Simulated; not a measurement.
A computed series for SiC: response to strain

Consider SiC in the zinc blende structure (space group F-43m, No. 216; a = 4.3290 Å). Axes: x, y, z lie along the cube axes.

Strains are applied to the cell and any free atomic positions relax.

Method: LDA/PAW, no SOC.

Candidates:
(a) uniaxial strain ε_zz = +1.00 %
(b) uniaxial strain ε_zz = −2.00 %
(c) uniaxial strain ε_zz = +2.50 %
(d) uniaxial strain ε_zz = +3.00 %
(e) uniaxial strain ε_zz = +1.50 %

Notes on the quantities. energy relative to the base: free energy F.

**Question.** Order them by energy relative to the base, lowest first.

**Answer.** (a) uniaxial strain ε_zz = +1.00 % (+1.3 meV/atom), (e) uniaxial strain ε_zz = +1.50 % (+2.9 meV/atom), (b) uniaxial strain ε_zz = −2.00 % (+5.1 meV/atom), (c) uniaxial strain ε_zz = +2.50 % (+7.9 meV/atom), (d) uniaxial strain ε_zz = +3.00 % (+11 meV/atom)

No phonon test of stability was made.
